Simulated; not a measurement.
## PBE against r2SCAN: Ga2O3, O → C

Base system: Ga$_{2}$O$_{3}$ in the corundum structure (space group R-3c, No. 167; a = 5.0579 Å, c = 13.6242 Å (hexagonal axes)).

(Cell as relaxed with PBE.)

Levels (PAW, earlier PAW set): PBE (420 eV, spin-orbit coupling left out); r2SCAN (500 eV, scalar-relativistic without spin-orbit coupling).

Each level relaxes its own structure.

```
base                        PBE      r2SCAN
-------------------  ----------  ----------
volume per atom        10.06 Å³     9.64 Å³
lattice parameter a  9.558 bohr  9.419 bohr
band gap                2.41 eV     3.57 eV
```

One thing is altered: full substitution O → C; the structure is relaxed again.

| quantity | PBE | r2SCAN |
|---|---|---|
| band gap | zero | zero |
| lattice parameter a | 10.641 bohr | 10.553 bohr |

PBE's lattice parameter a lies 0.0889 bohr above r2SCAN's (0.8 %); the two agree on the band gap. Neither level is exact; r2SCAN is the comparison here, not a measurement.

No phonon test of stability was made. As relaxed here, Ga2C3 is a hypothetical phase, not in the database extracts checked. All final runs are without spin polarisation. Ga2C3 changed shape or symmetry markedly on relaxing and may have left the parent's structure type.
